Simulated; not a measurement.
We look at the formation energy of TiGe2 (Fddd) from the elements. Reaction: Ti (hcp) + 2 Ge (diamond) → TiGe2 (Fddd). A negative value means that the right-hand side lies lower. The value is per atom of the solid.

TiGe2 (Fddd), 6 atoms in the cell; this is a cell from a database of computed structures that this text hasn't matched to a measured one; spin state with PBE: run without spin, k-point mesh 10×10×10 on the run's own vectors.
```xyz
6
Lattice="2.5344 4.3306 0.0000 2.5344 -4.3306 0.0000 -2.5344 0.0000 -4.4152" Properties=species:S:1:pos:R:3 pbc="T T T"
Ti     1.2672     2.1653    -2.2076
Ti     2.5344     0.0000     0.0000
Ge     1.2672    -3.6255    -2.2076
Ge     1.2672    -0.7051    -2.2076
Ge     2.5344    -2.8704     0.0000
Ge     2.5344     2.8704     0.0000
```

Ti (hcp, P6₃/mmc), 2 atoms in the cell; spin state with PBE: run without spin, k-point mesh 24×24×14 on the run's own vectors. Conventional cell: a = 2.9399 Å, b = 2.9399 Å, c = 4.6538 Å, α = 90.00°, β = 90.00°, γ = 120.00°.

Ge (diamond, Fd-3m), 2 atoms in the cell, k-point mesh 10×10×10 on the run's own vectors. Conventional cell: a = 5.760 Å, b = 5.760 Å, c = 5.760 Å, α = 90.00°, β = 90.00°, γ = 90.00°.

Computed with an electronic-structure code (plane waves, PAW), the program's default PAW set, cutoff 420 eV. The structures are at rest with PBE. Neutral cells; Fermi-Dirac smearing of at most 0.10 eV in the solids, energies taken to zero width. A dispersion term (D3(BJ), or D4 for r2SCAN) was computed beside these levels and is taken off wherever the name lacks it. No zero-point or thermal terms. Cells are local rest points, mostly with their start's symmetry.

### Question
What value does PBE give?

### Answer
-0.42 eV/atom, for Ti (hcp) + 2 Ge (diamond) → TiGe2 (Fddd).

The program is a code for electronic structure.
